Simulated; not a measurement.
What electrons 2.0×10^22 cm⁻³ does to PbTiO3

Base system: PbTiO3 (space group P4mm, No. 99; a = 3.8419 Å, c = 4.4871 Å).

One thing is altered: 1.32 electrons added to each cell, a density of 2.0×10^22 cm⁻³, with a uniform compensating background at fixed cell and a 300 K Fermi–Dirac width.

Calculations: r2SCAN, PAW, 500 eV (scalar-relativistic without spin-orbit coupling). Γ-centred 12×12×11 mesh, Fermi–Dirac width 0.0259 eV.

- Gap between the host's bands = 2.77 eV (base 2.15 eV)
- Gap character = indirect, X → Z (base indirect, X → Z)
- Fermi level relative to the doped band's edge (positive inside the band; to 0.05 eV) = +1.00 eV

Final structure:

```yaml
crystal:
  lattice:
    - [3.84192, 0.00000, 0.00000]
    - [0.00000, 3.84192, 0.00000]
    - [0.00000, 0.00000, 4.48707]
  atoms:
    - { symbol: Ti, position: [0.50000, 0.50000, 0.48183] }
    - { symbol: Pb, position: [0.00000, 0.00000, 0.00440] }
    - { symbol: O, position: [0.50000, 0.50000, 0.88675] }
    - { symbol: O, position: [0.50000, 0.00000, 0.36651] }
    - { symbol: O, position: [0.00000, 0.50000, 0.36651] }
```
Cell charge -1.32461.

Cost of the whole job for the changed cell (relaxation, final SCF and bands): around 7 core-minutes (rough).

Charged cell with a jellium background: band edges are those of the host's band count, energies are not comparable with the neutral cell, and many-body gap narrowing is missing. With Pb present, leaving out spin-orbit coupling can change the band edges. Stability against distortions was not tested. The final runs are not spin-polarised.
